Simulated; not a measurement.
Model: beta-cristobalite SiO2(111) with single silanols, 2x2 cell, lowest Si atoms H-capped and held; cell 10.3 x 10.3 Å at 60°; in-plane lattice constant set by hand; about 7 Å thick over the host's atoms, 24 atoms held. Calculation: PBE-D3(BJ) (plane waves to 420 eV, PAW). Sampling: 1x1x1 k points. The slab states were run without spin polarisation. No spin-orbit coupling. No Hubbard U. A thicker slab, a larger cell or a denser mesh can move such energies by a tenth of an eV or more. No zero-point or entropy terms are included. Each state was relaxed from one prepared geometry.

One H2O a cell is brought to the surface left by an earlier step (the surface fragment of TaCl5 exchanges a second ligand with a neighbouring O-H group), after HCl has left. Relaxed result near the molecule:

| atom | x (Å) | y (Å) | z (Å) |
|---|---|---|---|
| O(48) | 9.633 | 0.915 | 9.090 |
| O(50) | 7.912 | 3.389 | 8.927 |
| O(52) | 13.225 | 4.051 | 9.136 |
| H(53) | 12.502 | 3.679 | 9.668 |
| O(54) | 4.931 | -0.486 | 9.175 |
| H(55) | 5.359 | 0.082 | 9.840 |
| Ta(a0) | 8.835 | 2.243 | 10.171 |
| Cl(a2) | 9.831 | 1.362 | 12.142 |
| Cl(a4) | 10.458 | 3.954 | 10.322 |
| Cl(a5) | 6.823 | 1.245 | 10.916 |
| O(c0) | 7.931 | 3.795 | 11.715 |
| H(c1) | 8.658 | 4.256 | 12.171 |
| H(c2) | 7.413 | 3.327 | 12.394 |

**Question.** What is the adsorption energy against the free H2O and the slab before, and how much of it is dispersion?

**Answer.** -0.62 eV (negative: bound); the D3 term gives -0.14 eV of it. Bonds to the surface: Ta(a0)-O(c0) 2.37 Å.

Here TaCl5 is the monomer. The cristobalite slab is an idealised model of a hydroxylated silica surface, not a relaxed bulk phase.
